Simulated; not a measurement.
The parent structure is GaSe in the beta-GaS type structure (space group P6_3/mmc, No. 194; layered, stacked along the Cartesian z axis).

```
CELL_PARAMETERS angstrom
      3.75297     0.00000     0.00000
     -1.87649     3.25017     0.00000
      0.00000     0.00000    16.11763
ATOMIC_POSITIONS crystal
  Ga 0.33333 0.66667 0.17456
  Ga 0.66667 0.33333 0.67456
  Ga 0.66667 0.33333 0.82544
  Ga 0.33333 0.66667 0.32544
  Se 0.33333 0.66667 0.60266
  Se 0.66667 0.33333 0.10266
  Se 0.66667 0.33333 0.39734
  Se 0.33333 0.66667 0.89734
```

Cartesian axes are those of the cell as printed.

The values are results of an electronic-structure code, r2SCAN+rVV10, PAW, cutoff 500 eV, spin-orbit coupling left out, earlier PAW set, not measurements.

Perturbation: the cell is compressed by 5.63 % along z with no lateral relaxation, atoms relaxed at fixed cell.

### Question
Predict the stress tensor and what it implies for the stiffness.

### Answer
Stress of the strained cell less that of the base (GPa, compression positive):
```
   0.94    0.00    0.00
   0.00    0.94    0.00
   0.00    0.00    3.33
```

Then −Δσ_ii/ε with ε = -0.0563 gives secant stiffness values (nonlinear terms included at this strain): C33 ≈ 59 GPa, C13 ≈ 17 GPa and C23 ≈ 17 GPa.

As a check, the harmonic strain energy −½ V₀ Δσ:ε is 14 meV/atom; the computed energy rise is 12 meV/atom.

Stability against distortions was not tested.
